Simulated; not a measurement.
Functionals compared on a constructed model of the (111)B surface of zinc-blende InP (in the relaxation 3 P–P bonds formed), P-terminated, 2x2 P adatom at T4 (bottom of the slab: 3 H on 4 bottom sites), in the program (plane waves, PAW). The structure was relaxed with PBE; the other rows are single points on it. Cutoff 420 eV (500 eV for r2SCAN).

Model: 36-atom slab, 14.7 Å thick at the start with caps and adatoms, 3x3x1 mesh, Fermi-Dirac 0.025 eV, dipole correction, 8 atoms held, the rest relaxed; held to the start's symmetry, so lower structures may exist; no spin, no spin-orbit, no U. In PBE it lies 0.05 eV a 1x1 cell over the lowest computed structure of the same composition (2x2 P adatom at H3). These notes are the PBE run's.

| functional | gap of the slab on its k-mesh (eV) | highest filled level below the top vacuum level (eV) | rough cost of the single point |
|---|---|---|---|
| PBE | 0.44 | 5.42 | – |
| r2SCAN | 0.68 | 5.65 | roughly 6 core-minutes |

The program is a first-principles code.
